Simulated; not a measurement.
**InN with two functionals, In → Ga**

Start from InN in the zinc blende structure (space group F-43m, No. 216; a = 5.049 Å).

(Cell as relaxed with PBE.)

Levels (PAW): PBE (420 eV, no spin-orbit coupling); r2SCAN (500 eV, no spin-orbit coupling).

Each level relaxes its own structure.

```json
[
 {"base": "volume per atom", "PBE": "16.09 Å³", "r2SCAN": "15.62 Å³"},
 {"base": "lattice parameter a", "PBE": "504.9 pm", "r2SCAN": "499.9 pm"},
 {"base": "band gap", "PBE": "zero", "r2SCAN": "zero"}
]
```

One thing is altered: every In is replaced by Ga, then cell and atoms are relaxed.

```tsv
quantity	PBE	r2SCAN
band gap	1.54 eV	?
electron mass	0.14 mₑ (at Γ)	?
shortest interatomic distance	197.0 pm	?
```

Predict the r2SCAN column.


- band gap, r2SCAN: 2.17 eV
- electron mass, r2SCAN: 0.17 mₑ (at Γ)
- shortest interatomic distance, r2SCAN: 194.8 pm

PBE's band gap lies 0.63 eV below r2SCAN's; PBE's shortest interatomic distance lies 2.2 pm above r2SCAN's (1.1 %). Neither level is exact; r2SCAN is the comparison here, not a measurement.

Masses are band curvatures over ±0.01 Å⁻¹ around the edge. No phonon test of stability was made. All final runs are without spin polarisation. This is not the structure that GaN has at room temperature and ambient pressure. This is not the structure that InN has at room temperature and ambient pressure. A zero or small gap of InN can be the functional's error rather than a property of the material.
